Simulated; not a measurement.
# A computed series for SnS2: pressure series

Start from SnS2 in the CdI2 type structure (space group P-3m1, No. 164; a = 3.626 Å, c = 5.573 Å; layered, stacked along the Cartesian z axis).

Cell and atoms are relaxed at each pressure.

Levels (PAW): PBEsol-D3(BJ) (420 eV, no SOC); r2SCAN (500 eV, no SOC).

Band gaps by level, all at the geometries relaxed with PBEsol-D3(BJ):

```json
[
 {"case": "base", "PBEsol-D3(BJ)": "0.96 eV", "r2SCAN": "1.37 eV"},
 {"case": "pressure −1 GPa", "PBEsol-D3(BJ)": "1.10 eV", "r2SCAN": "1.51 eV"},
 {"case": "pressure 1.8 GPa", "PBEsol-D3(BJ)": "0.81 eV", "r2SCAN": "1.22 eV"},
 {"case": "pressure 18 GPa", "PBEsol-D3(BJ)": "zero", "r2SCAN": "zero"},
 {"case": "pressure 30 GPa", "PBEsol-D3(BJ)": "zero", "r2SCAN": "zero"},
 {"case": "pressure 45 GPa", "PBEsol-D3(BJ)": "zero", "r2SCAN": "zero"},
 {"case": "pressure 60 GPa", "PBEsol-D3(BJ)": "zero", "r2SCAN": "zero"}
]
```

Single points use the geometry relaxed with PBEsol-D3(BJ). The mesh was chosen for an insulator and is coarse for the gapless case. Load acts through the strain it causes; cell and atoms are relaxed under it. Stability against distortions was not tested. Competing high-pressure phases were not computed. All final runs are without spin polarisation. A zero or small gap of SnS2 under pressure 18 GPa and SnS2 under pressure 30 GPa can be the functional's error rather than a property of the material.
